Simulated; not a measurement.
Defect: C vacancy in hexagonal WC, neutral cell. Computed with PBE, PAW (plane waves to 420 eV).

Cell of 54 host sites held at the relaxed PBE lattice; a 3×3×3 k-point mesh shifted by half a step along c; Fermi-Dirac width 0.10 eV, spin-restricted; finite-size errors left in. No zero-point or tunnelling terms. Spin-orbit coupling is left out. Forms of the defect that were not tried may lie lower.

Barriers: single points on a 4×4×4 k-point mesh shifted by half a step along c at the bands' geometries.

A. a nearby C atom hops onto the vacant site; the atom moves 2.88 Å along (0.00, -0.99, 0.00) of the unit cell; the moving atom starts with neighbours 2 C at 2.84; 4 W at 2.21, 2 W at 2.22 Å and ends with 2 C at 2.84; 4 W at 2.21, 2 W at 2.22 Å; saddle order not checked, on a symmetry element.
B. a nearby C atom hops onto the vacant site; the atom moves 2.82 Å along (0.00, 0.00, -0.99) of the unit cell; the moving atom starts with neighbours 3 W at 2.19, 3 W at 2.21 Å and ends with 3 W at 2.19, 3 W at 2.21 Å; saddle order not checked, on a symmetry element.
C. a nearby C atom hops onto the vacant site; the atom moves 4.08 Å along (0.00, -1.00, -1.00) of the unit cell; the moving atom starts with neighbours W at 2.19, 5 W at 2.21 Å and ends with W at 2.19, 5 W at 2.21 Å; saddle order not checked, on a symmetry element.

A band can be held on a symmetry element, so unchecked saddle points there may be too high.

Put the candidates in order of forward barrier, lowest first, for PBE, PAW.

A (3.29 eV), B (5.91 eV), C (8.07 eV)
